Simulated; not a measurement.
One thermal frame of CoSi2 (fluorite type), cell Co32Si64, started from the crystal [in the run: it stayed crystalline; mean temperature 1261 K (target 1200 K); density 4.74 g/cm³, volume +5 % from the start crystal's], 1200 K, computed (plane waves, PAW) at several levels on the same positions and k-sampling (one point, (1/4, 1/4, 1/4)); no spin polarisation or spin-orbit coupling.

The frame comes from MD with PBE. The base level is PBE (cutoff 420 eV), whose static pressure on this k-sampling is -1.9 GPa. On the run's last frame a denser k-mesh moved the forces by 0.033 eV/Å rms, the static pressure by 0.01 GPa and the free energy by 3 meV/atom, which is about how far such values are converged. That check is the base level's. Differences between levels on one k-sampling err less than the absolute values. Cutoffs of the other levels: 500 eV for r2SCAN, the files' default (420 eV for most) otherwise. Volume per atom 13.43 Å³.

```json
[
 {"level": "PBE", "static pressure less the base's (GPa)": "0", "rms force change from the base (eV/Å)": "0", "cost": "(base)"},
 {"level": "r2SCAN", "static pressure less the base's (GPa)": "-4.4", "rms force change from the base (eV/Å)": "0.05", "cost": "(not compared)"}
]
```

The program is a first-principles code.
